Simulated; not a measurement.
Starting structure for C on the 1x1 (111) surface of fcc Pd, one in a 2x2 cell, started at the site 'hollow Pd-Pd-Pd over Pd at depth 4.5 Å'.

```
CELL_PARAMETERS angstrom
      5.57722     0.00000     0.00000
     -2.78861     4.83001     0.00000
      0.00000     0.00000    26.00000
ATOMIC_POSITIONS crystal
  Pd 0.16667 0.33333 0.36893
  Pd 0.16667 0.83333 0.36893
  Pd 0.66667 0.33333 0.36893
  Pd 0.66667 0.83333 0.36893
  Pd 0.33333 0.16667 0.45653
  Pd 0.33333 0.66667 0.45653
  Pd 0.83333 0.16667 0.45653
  Pd 0.83333 0.66667 0.45653
  Pd 0.00000 0.00000 0.54347
  Pd 0.00000 0.50000 0.54347
  Pd 0.50000 0.00000 0.54347
  Pd 0.50000 0.50000 0.54347
  Pd 0.16667 0.33333 0.63107
  Pd 0.16667 0.83333 0.63107
  Pd 0.66667 0.33333 0.63107
  Pd 0.66667 0.83333 0.63107
  C  0.33333 0.16667 0.68953
```

Method: PBE (plane waves to 420 eV, PAW).

Model: 17-atom slab, 6.8 Å thick at the start under the adsorbate (thin: gaps and levels are the slab's own), 6x6x1 mesh, Fermi-Dirac 0.1 eV, dipole correction, 8 atoms held, the rest relaxed; symmetry of the start imposed; no spin, no spin-orbit, no U, no dispersion correction. Held atoms (counted from 1): 1, 2, 3, 4, 5, 6, 7, 8.

Question: Which atoms move most when this structure relaxes, how far, and what energy is gained?

Answer: the energy falls by 1.54 eV. At the end it is bonded to 3 Pd. In PBE this state lies 0.03 eV over the lowest of the starts that converged ('hollow Pd-Pd-Pd over Pd at depth 2.3 Å'). Moves over a fifth of the largest (Å, atoms counted from 1):

| atom | Δx | Δy | Δz |
|---|---|---|---|
| C17 | 0.00 | 0.00 | -0.50 |
| Pd13 | -0.03 | 0.02 | 0.12 |
| Pd14 | 0.00 | -0.03 | 0.12 |
| Pd15 | 0.03 | 0.02 | 0.12 |

Path of the relaxation:

```csv
step,E − E_final (eV),largest force component (eV/Å)
1,1.537,4.271
2,0.501,2.954
3,0.074,0.768
4,0.003,0.228
5,0.000,0.012
6,0.000,0.012
```
